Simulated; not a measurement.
## Mo_Ru in hcp Ru

Method: PBE, PAW (plane waves to 420 eV). Set-up: 48-site cell; 4×4×4 shifted k-points; start: the Ru site; finite-size errors of tenths of an eV; the relaxation kept the symmetry of the starting site; flagged in the runs: a host that isn't quite at rest in this cell.

Neighbours after relaxation, in Å: of the Mo atom: Ru 2.67, Ru 2.67, Ru 2.67, Ru 2.67, Ru 2.67, Ru 2.67, Ru 2.73, Ru 2.73 (the shell may go on).

Formation energies E_f are those of the neutral cell. Chemical conditions: host crystal and elements as references (Δμ(Ru) = 0.00 eV, Δμ(Mo) = 0.00 eV; Mo taken from its element, since no compound that bounds it was computed at this level; only phases computed here count, gases as isolated molecules at 0 K). Reference phases: Mo: bcc Mo, Ru: hcp Ru.

| charge | moment (μB) | largest move off a lattice site (Å) | E_f, host crystal and elements as references (eV) |
|---|---|---|---|
| 0 | not spin-polarised | 0.01 | -0.22 |

Flagged in the runs: a host that isn't quite at rest in this cell.

All states together cost about 30 core-minutes (a rough figure).
